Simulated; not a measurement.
A self-consistent single point of BaP₃ (P1, 8 atoms in the cell) with the unnamed code.

Method: LDA (PW92), PAW files made with PBE (plane waves; the unnamed code).

```yaml
crystal:
  lattice:
    - [5.90003, -3.86693, 0.00000]
    - [5.90003, 3.86693, 0.00000]
    - [-1.83110, 0.00000, 4.42366]
  atoms:
    - { symbol: Ba, position: [0.82759, 0.82320, 0.68539] }
    - { symbol: Ba, position: [0.16874, 0.18002, 0.30647] }
    - { symbol: P, position: [0.58625, 0.58391, 0.95896] }
    - { symbol: P, position: [0.40072, 0.40947, 0.03202] }
    - { symbol: P, position: [0.19218, 0.65355, 0.31000] }
    - { symbol: P, position: [0.82262, 0.35663, 0.72807] }
    - { symbol: P, position: [0.34909, 0.81535, 0.69717] }
    - { symbol: P, position: [0.65281, 0.17787, 0.28191] }
```

Reference input (self-consistent single point, DFT, PBEsol, plane waves, PAW files made with PBE): basis.ecutwfc = 30.9 Ry; kpoints.mp_grid.grid = 3 3 4; hamiltonian.xc = pbesol; hamiltonian.pseudopotentials = {kind: paw} (an earlier, softer set of the program's PAW files); scf.occupations.method = fixed. This run's input differs from it in these lines:

Unnamed-code input:
```diff
@@ -21,3 +21,3 @@
 hamiltonian:
-  xc: pbesol
+  xc: lda
   pseudopotentials:
```

The program printed (abridged):

```
SCF iter   1: F=—  HF=-15923.512411 eV  |F-HF|=—  |Δ(HF+E_count)|=         —  Δρ=3.88e-2  dr2=1.17e1  ethr=3.10e-3  ⟨swp⟩=6.7  Hψ=2903  notcnv=0  defer=101
all-band conjugate gradients solve this SCF's bands
preconditioner: auto → Resta (q_TF=auto, 2.162 Å⁻¹)
SCF iter   2: F=—  HF=-15920.943863 eV  |F-HF|=—  |Δ(HF+E_count)|=    2.57e0  Δρ=1.75e-2  dr2=9.73e-1  ethr=3.10e-3  ⟨swp⟩=5.6  Hψ=1796  notcnv=0  defer=100
   [... lines left out ...]
SCF iter   6: F=—  HF=-15920.614625 eV  |F-HF|=—  |Δ(HF+E_count)|=   2.79e-5  Δρ=7.41e-5  dr2=2.20e-5  ethr=6.32e-7  ⟨swp⟩=2.1  Hψ=834  notcnv=0  defer=114
SCF iter   7: F=—  HF=-15920.614708 eV  |F-HF|=—  |Δ(HF+E_count)|=   8.27e-5  Δρ=2.14e-5  dr2=1.69e-6  ethr=4.40e-8  ⟨swp⟩=3.3  Hψ=1280  notcnv=0  defer=114
SCF iter   8: F=—  HF=-15920.614707 eV  |F-HF|=—  |Δ(HF+E_count)|=   1.86e-7  Δρ=5.52e-6  dr2=1.02e-7  ethr=2.00e-10  ⟨swp⟩=18.9  Hψ=5672  notcnv=0
SCF iter   9: F=-15920.614707 eV  HF=-15920.614707 eV  |F-HF|=1.91e-10  |Δ(HF+E_count)|=   5.53e-9  Δρ=1.42e-6  dr2=5.07e-9  ethr=2.00e-10  ⟨swp⟩=5.0  Hψ=2183  notcnv=0
SCF 1 converged in 9 iterations: F = -15920.614707 eV  dr2 = 5.07e-9
Free energy (F): -15920.614707 eV
Internal energy: -15920.614707 eV  (E = F + TS)
E sigma→0 (E₀):  -15920.614707 eV
Fermi energy:    7.104085 eV
--- Forces (eV/Å), atoms counted from 1 ---
  atom   1  Ba    -0.01601567     0.03397265    -0.05281891
  atom   2  Ba    -0.01756285    -0.14940342     0.15189867
  atom   3  P      0.02202501     0.44173244     0.81687197
  atom   4  P      0.25201423    -0.54450441    -0.26686043
  atom   5  P     -0.89112539     0.42603104    -1.19982448
  atom   6  P     -0.46430158    -0.31572060    -1.11120478
  atom   7  P      0.72039172    -0.04721277     1.17662222
  atom   8  P      0.39457697     0.15510062     0.48531968
--- Stress (GPa, compression-positive) ---
       -3.514268      -0.104834       0.864514
       -0.104834      -2.663085       0.751235
        0.864514       0.751235      -1.824133
  P = ⅓ Tr σ = -2.6672 GPa (-26.672 kbar)
  The stress holds the Pulay correction. Without it, at fixed plane waves, as pw.x and ABINIT print it: P = -2.6868 GPa
```

The run converged in 9 iterations. Against the reference run the pressure goes from -1.25 to -2.67 GPa, the largest force goes from 1.658 to 1.554 eV/Å and the gap on the mesh goes from 0.666 to 0.638 eV.

The starting cell comes from a database of computed structures (which also holds hypothetical and non-ambient phases and stackings), without a prior relaxation at this level. Its atoms were displaced at random from the sites of space group no. 12. Forces in this geometry exceed 1 eV/Å. The unnamed code's pressure includes its estimate of the finite-basis (Pulay) stress.
